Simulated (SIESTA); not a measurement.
A self-consistent single point of BN (P3m1, 4 atoms in the cell) with SIESTA.

Computed with GGA PBE, numerical atomic orbitals TZDP, PseudoDojo PBE standard norm-conserving potentials (rewritten from UPF to PSML) (SIESTA).

```
CELL_PARAMETERS angstrom
      1.24574    -2.15768     0.00000
      1.24574     2.15768     0.00000
      0.00000     0.00000     6.62670
ATOMIC_POSITIONS crystal
  B  0.33333 0.66667 0.25755
  B  0.66667 0.33333 0.75000
  N  0.66667 0.33333 0.25000
  N  0.33333 0.66667 0.75000
```

Reference input (self-consistent single point, DFT, GGA PBE, numerical atomic orbitals DZP, PseudoDojo PBE standard norm-conserving potentials (rewritten from UPF to PSML)): XC.functional = GGA; XC.authors = PBE; potentials = PseudoDojo PBE standard; PAO.BasisSize = DZP; PAO.EnergyShift = 0.01 Ry; MeshCutoff = 300 Ry; kgrid.MonkhorstPack = 4 4 2; OccupationFunction = FD; ElectronicTemperature = 116.05 K; MaxSCFIterations = 150; SCF.Mixer.Method = Pulay; SCF.Mixer.Weight = 0.2. This run's input differs from it in these lines:

```diff
@@ -26,3 +26,3 @@
 XC.authors                   PBE
-PAO.BasisSize                DZP
+PAO.BasisSize                TZDP
 PAO.EnergyShift              0.01 Ry
```

The program printed (abridged):

```
reinit: Reading from file input.fdf

reinit: System Name: BN
reinit: System Label: bn

POLgen: Polarization orbital for state 2p
Split-norm parameter is too small, (degenerate 2nd zeta):   0.150000
stopping program

Stopping Program from Node:    0
Stopping Program from Node:    0
```

The program stopped before any SCF iteration, while it built the basis: TZDP asks for a second polarization orbital, and for boron the split norm of 0.15 was too small to make one distinct from the first. DZP has only one polarization orbital and needs no such split.

The starting cell has typed, rounded lattice constants, without a prior relaxation at this level. Its lattice was rescaled by up to half a per cent. One atom was moved a little off its site on purpose.
